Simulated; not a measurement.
## HgTe under a change: strain tensor (xx, yy, zz, yz, xz, xy) = (−0.21, −1.21, +0.60, −0.05, +0.20, −0.55) %

The reference is HgTe in the zinc blende structure (space group F-43m, No. 216; a = 6.6507 Å). Axes: x, y, z lie along the cube axes.

It is then changed as follows: the symmetric strain tensor [-0.0021 -0.0055 0.0020; -0.0055 -0.0121 -0.0004; 0.0020 -0.0004 0.0060]; the atoms relax in the strained cell.

The values are results of DFT with PBE, PAW potentials and a 420 eV plane-wave cutoff, without spin-orbit coupling, earlier PAW set, not measurements. k-mesh 12×12×12 (Γ-centred); smearing 0.05 eV (Fermi–Dirac).

- Volume per atom = 36.47 Å³ (base 36.77 Å³)
- Shortest interatomic distance = 2.869 Å (base 2.880 Å)
- Energy relative to the base (free energy F) = +0.9 meV/atom
- Pressure (mean of the normal stresses, compression positive) = 0.3 GPa (base 0.0 GPa)
- Band gap = zero (base zero)
- Valley order (the lowest conduction-band minima on the path, energy above the VBM, named in the base's zone) = Γ 0.03 eV; L along [11-1] 0.64 eV; L along [111] 0.66 eV; L along [1-1-1] 0.71 eV
- Stress (xx, yy, zz, yz, xz, xy; compression positive) = (0.3, 0.4, 0.2, 0.0, -0.1, 0.2) GPa (rough)

Final structure:

```yaml
crystal:
  lattice:
    - [-0.01164, 3.28361, 3.34380]
    - [3.32501, -0.01979, 3.35195]
    - [3.30007, 3.26682, 0.00515]
  atoms:
    - { symbol: Te, position: [0.74939, 0.74853, 0.75134] }
    - { symbol: Hg, position: [0.00061, 0.00147, 0.99866] }
```

Without a gap, meshes like the base's 12×12×12 leave anisotropic stresses uncertain by several tenths of a GPa, and small strain energies with them. With Hg and Te present, leaving out spin-orbit coupling can change the band edges. No phonon test of stability was made. The final runs are not spin-polarised. Gaps under 0.05 eV, about the width of the smearing, are given as zero. The zero or small gap of HgTe can change with the level of theory.
